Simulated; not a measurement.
Start of a relaxation of (CaO)16/(ZrC)2 rock salt (001) superlattice on ZrC:

```xyz
36
Lattice="3.3299 0.0000 0.0000 0.0000 3.3299 0.0000 0.0000 0.0000 44.1353" Properties=species:S:1:pos:R:3 pbc="T T T"
Ca     0.0000     0.0000     0.0000
O      1.6650     1.6650     0.0000
Ca     1.6650     1.6650     2.4642
O      0.0000     0.0000     2.4642
Ca     0.0000     0.0000     4.9285
O      1.6650     1.6650     4.9285
Ca     1.6650     1.6650     7.3927
O      0.0000     0.0000     7.3927
Ca     0.0000     0.0000     9.8569
O      1.6650     1.6650     9.8569
Ca     1.6650     1.6650    12.3212
O      0.0000     0.0000    12.3212
Ca     0.0000     0.0000    14.7854
O      1.6650     1.6650    14.7854
Ca     1.6650     1.6650    17.2496
O      0.0000     0.0000    17.2496
Ca     0.0000     0.0000    19.7139
O      1.6650     1.6650    19.7139
Ca     1.6650     1.6650    22.1781
O      0.0000     0.0000    22.1781
Ca     0.0000     0.0000    24.6423
O      1.6650     1.6650    24.6423
Ca     1.6650     1.6650    27.1065
O      0.0000     0.0000    27.1065
Ca     0.0000     0.0000    29.5708
O      1.6650     1.6650    29.5708
Ca     1.6650     1.6650    32.0350
O      0.0000     0.0000    32.0350
Ca     0.0000     0.0000    34.4993
O      1.6650     1.6650    34.4993
Ca     1.6650     1.6650    36.9635
O      0.0000     0.0000    36.9635
Zr     0.0000     0.0000    39.3725
C      1.6650     1.6650    39.3725
Zr     1.6650     1.6650    41.7263
C      0.0000     0.0000    41.7263
```

Calculation: PBE (plane waves to 420 eV, PAW). Spin–orbit coupling is left out. Its k-point mesh 11×11×1, Fermi–Dirac width 0.05 eV.

Held fixed: cell quantities a, b, angles; free forces relaxed under 0.02 eV/Å.

Task: What does it relax into, and how much energy is released?

Result: The energy falls by 0.080 eV, and the end has space group P4/nmm, which the start had and the run cannot lower.

```xyz
36
Lattice="3.3299 0.0000 0.0000 0.0000 3.3299 0.0000 0.0000 0.0000 44.1012" Properties=species:S:1:pos:R:3 pbc="T T T"
Ca     0.0000     0.0000     0.0692
O      1.6650     1.6650     0.0182
Ca     1.6650     1.6650     2.5209
O      0.0000     0.0000     2.5315
Ca     0.0000     0.0000     4.9745
O      1.6650     1.6650     4.9719
Ca     1.6650     1.6650     7.4269
O      0.0000     0.0000     7.4275
Ca     0.0000     0.0000     9.8802
O      1.6650     1.6650     9.8800
Ca     1.6650     1.6650    12.3335
O      0.0000     0.0000    12.3335
Ca     0.0000     0.0000    14.7870
O      1.6650     1.6650    14.7870
Ca     1.6650     1.6650    17.2406
O      0.0000     0.0000    17.2406
Ca     0.0000     0.0000    19.6943
O      1.6650     1.6650    19.6943
Ca     1.6650     1.6650    22.1479
O      0.0000     0.0000    22.1479
Ca     0.0000     0.0000    24.6014
O      1.6650     1.6650    24.6014
Ca     1.6650     1.6650    27.0548
O      0.0000     0.0000    27.0549
Ca     0.0000     0.0000    29.5080
O      1.6650     1.6650    29.5074
Ca     1.6650     1.6650    31.9604
O      0.0000     0.0000    31.9630
Ca     0.0000     0.0000    34.4140
O      1.6650     1.6650    34.4034
Ca     1.6650     1.6650    36.8657
O      0.0000     0.0000    36.9167
Zr     0.0000     0.0000    39.3513
C      1.6650     1.6650    39.3802
Zr     1.6650     1.6650    41.6847
C      0.0000     0.0000    41.6559
```
